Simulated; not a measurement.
The parent structure is PbTiO3 (space group P4mm, No. 99; a = 3.860 Å, c = 4.260 Å).

One thing is altered: hydrostatic tension (pressure −2 GPa).

Levels (PAW): PBEsol (420 eV, scalar-relativistic without spin-orbit coupling); r2SCAN (500 eV, no spin-orbit coupling); HSE06 (420 eV, no spin-orbit coupling).

One geometry, relaxed with PBEsol under this tension, under each level. The cell is strongly elongated along the polar axis (a = 3.817 Å, c = 4.662 Å):

| level | band gap | lowest conduction level above the VBM at special points | pressure |
|---|---|---|---|
| PBEsol | 1.83 eV | Z 1.83 eV; Γ 1.83 eV; M 2.74 eV; X 2.83 eV | -20.0 kbar |
| r2SCAN | … | … | … |
| HSE06 | 3.12 eV | Z 3.12 eV; Γ 3.13 eV; M 4.04 eV | – |

Give the withheld r2SCAN results.


- r2SCAN, band gap: 2.19 eV
- r2SCAN, lowest conduction level above the VBM at special points: Z 2.19 eV; Γ 2.20 eV; M 3.14 eV; X 3.35 eV
- r2SCAN, pressure: -5.0 kbar

Single points use the geometry relaxed with PBEsol. Their cutoffs differ, which shifts pressures a little. HSE06 was sampled on its mesh, a few special points and the semilocal edge points, so its gap is an upper bound. Spin-orbit coupling, missing from the scalar runs, can matter with Pb. Load acts through the strain it causes; cell and atoms are relaxed under it. No phonon test of stability was made. The final runs are not spin-polarised.
